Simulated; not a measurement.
The slab is C(111) 1x1 surface, 12 top atoms, 3 bilayers, bottom bilayer H-capped and fixed, every top atom capped by H; cell 7.5 x 8.7 Å; about 5 Å thick over the host's atoms, 36 atoms held. Computed with PBE-D3(BJ) (plane waves to 420 eV, PAW). Sampling: 2x1x1 k points. Some slab states were started with spin and the others were run without it. A thicker slab, a larger cell or a denser mesh can move such energies by a tenth of an eV or more. Energies are static: no zero-point or thermal part. Each state was relaxed from one prepared geometry.

One H a cell is brought to C(111):H. Relaxed result near the molecule:

```
atom   x (Å)  y (Å)  z (Å)
-----  -----  -----  -----
H(47)  3.773  2.178  7.818
H(62)  2.518  4.352  7.818
H(94)  5.028  4.351  7.818
H(a0)  3.796  3.617  9.657
```

Problem. What is the adsorption energy against the free H and the slab before, and how much of it is dispersion?

Solution. -0.05 eV (negative: bound); the D3 term gives -0.06 eV of it, the free H being spin-polarised. Its closest contacts to the rest of the cell: H(a0)...H(94) 2.33 Å, H(a0)...H(47) 2.34 Å, H(a0)...H(62) 2.36 Å.
